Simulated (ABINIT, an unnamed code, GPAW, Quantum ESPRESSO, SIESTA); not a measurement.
**Code comparison for NbIr (P4/mmm, 2 atoms in the cell)**

Self-consistent single point.

```yaml
crystal:
  lattice:
    - [2.87823, 0.00000, 0.00000]
    - [0.00000, 2.87823, 0.00000]
    - [0.00000, 0.00000, 3.87415]
  atoms:
    - { symbol: Nb, position: [0.50000, 0.50000, 0.50000] }
    - { symbol: Ir, position: [0.00000, 0.00000, 0.00000] }
```

All programs got the same cell, k-point mesh and kind of occupations (in the unnamed code's words: kpoints.mp_grid.grid = 9 9 7; scf.occupations.method = fermi_dirac; scf.occupations.width = 0.0073 Ry); potentials, basis and cutoffs are each program's usual ones.

```
code                                                                                                                                 model  pressure (GPa)  k-points       cutoff
----------------  ------------------------------------------------------------------------------------------------------------------------  --------------  --------  -----------
Quantum ESPRESSO                                                    LDA (PW92), PseudoDojo standard norm-conserving (LDA) pseudopotentials          -12.73        60        85 Ry
SIESTA            LDA PW92, numerical atomic orbitals DZP, PseudoDojo LDA standard norm-conserving potentials (rewritten from UPF to PSML)          -13.31       284  grid 350 Ry
unnamed                                                                                                LDA (PW92), PAW files made with PBE          -12.68        60      default
GPAW                                                                         LDA (Perdew-Wang 92), GPAW PAW datasets LDA (gpaw-data 1.0.1)          -14.21        60       550 eV
ABINIT                                                     LDA (PW92), norm-conserving pseudopotentials (PseudoDojo nc-sr-04 LDA standard)          -12.76        60        41 Ha
```

The spread over the programs that give each value: pressure within 1.53 GPa.

The starting cell comes from a database of computed structures (which also holds hypothetical and non-ambient phases and stackings), without a prior relaxation at this level. On the unnamed code's run: Spin-orbit coupling is off. Spin polarisation is off. In the base run, with a pressure of about -13 GPa the cell is away from its equilibrium volume at this level.

Problem. Why do the programs differ, and what cannot be compared?

Solution. Differences of this kind can come from the potentials, where these differ, and from what each basis and cutoff leave unconverged. The valence holds different numbers of electrons (Quantum ESPRESSO 30, SIESTA 30, the unnamed code 30, GPAW 28, ABINIT 30). The zero of total energies and Fermi levels follows the potentials and each program's conventions, so they are not compared here. SIESTA uses small atom-centred bases, whose incompleteness enters pressures, forces and empty levels differently from a plane-wave cutoff. The unnamed code's pressure is given at a fixed set of plane waves, as the other plane-wave codes print theirs. The unnamed code's smearing width was typed in Ry to four decimals, so it matches the others to a few per cent. The programs reduce the same mesh by symmetry to different extents, which changes the work and not the result. In the pressure, GPAW (by 1.46) lies more than 1 GPa from the median of the plane-wave programs.

Left out of this page: Elk and FLEUR (not drawn, or without a comparable value).

Keys are those of the unnamed code.
